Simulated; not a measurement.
Start from KMgF3 in the cubic perovskite structure (space group Pm-3m, No. 221; a = 3.9913 Å). Axes: x, y, z lie along the cube axes.

Method: PBEsol, spin-orbit coupling left out.

Perturbation: uniaxial strain ε_zz = −1.80 %, all other strain components held at zero; the atoms relax in the strained cell.

Task: Predict the stress tensor and what it implies for the stiffness.

Result: Stress of the strained cell less that of the base (GPa, compression positive):
```
   0.74    0.00    0.00
   0.00    0.74    0.00
   0.00    0.00    2.74
```

Then −Δσ_ii/ε with ε = -0.0180 gives secant stiffness values (nonlinear terms included at this strain): C33 ≈ 152 GPa, C13 ≈ 41 GPa and C23 ≈ 41 GPa.

Whether these cells are dynamically stable was not tested.
